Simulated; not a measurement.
```yaml
crystal:
  lattice:
    - [4.03130, 4.03275, 0.00405]
    - [-4.03921, 4.04066, -0.00260]
    - [0.00657, 0.00138, 8.08947]
  atoms:
    - { symbol: Sr, position: [0.97852, 0.00045, 0.98968] }
    - { symbol: Sr, position: [0.02193, 0.00683, 0.50720] }
    - { symbol: Sr, position: [0.47507, 0.50685, 0.98955] }
    - { symbol: Sr, position: [0.52539, 0.50043, 0.50732] }
    - { symbol: Sn, position: [0.50022, 0.00364, 0.24844] }
    - { symbol: Sn, position: [0.50022, 0.00364, 0.74844] }
    - { symbol: Sn, position: [0.00023, 0.50364, 0.24844] }
    - { symbol: Ge, position: [0.00022, 0.50364, 0.74844] }
    - { symbol: O, position: [0.51168, 0.06632, 0.99654] }
    - { symbol: O, position: [0.48877, 0.94096, 0.50033] }
    - { symbol: O, position: [0.01076, 0.44280, 0.98556] }
    - { symbol: O, position: [0.98970, 0.56449, 0.51131] }
    - { symbol: O, position: [0.20393, 0.79913, 0.21621] }
    - { symbol: O, position: [0.22125, 0.76475, 0.78047] }
    - { symbol: O, position: [0.79653, 0.20814, 0.28066] }
    - { symbol: O, position: [0.77919, 0.24253, 0.71641] }
    - { symbol: O, position: [0.29567, 0.30030, 0.27967] }
    - { symbol: O, position: [0.26155, 0.28394, 0.71588] }
    - { symbol: O, position: [0.70477, 0.70697, 0.21720] }
    - { symbol: O, position: [0.73890, 0.72334, 0.78099] }
```

The numbers are results of PBE (plane waves to 420 eV, PAW), not measurements. Spin–orbit coupling is left out. Its k-point mesh 4×4×3, Fermi–Dirac width 0.01 eV.

Task: Give the composition and order of this alloy cell, and its volume, bond lengths and gap.

Result: A 20-atom cell of Sr(Sn,Ge)O3 started in the perovskite structure, site fractions Sn 0.750, Ge 0.250, short-range order -0.33 among the nearest mixed sites of the first mixed sublattice (0 is random, a negative value favours unlike neighbours), space group P-1 at the end.
- volume per atom = 13.18 Å³
- O–Sr bonds (within 1.22 times the sum of covalent radii) = 2.762 Å on average, from 2.518 to 3.183 (38); the cutoff falls inside the spread of O–Sr distances in this tilted perovskite, so the average, upper end and count depend on it
- Sn–Sr neighbour distances, not chemical bonds (within 1.22 times the sum of covalent radii) = 3.514 Å on average, from 3.356 to 3.657 (24)
- O–Sn bonds (within 1.22 times the sum of covalent radii) = 2.085 Å on average, from 2.040 to 2.155 (18)
- Ge–Sr neighbour distances, not chemical bonds (within 1.22 times the sum of covalent radii) = 3.459 Å on average, from 3.339 to 3.572 (8)
- check of the structure type = not passed: over a tenth of the atoms count other neighbours than the ideal type within 1.2 times their shortest bond (scaled by covalent radii), so no mixing enthalpy is given
- PBE gap over the mesh and listed points off it = 1.49 eV
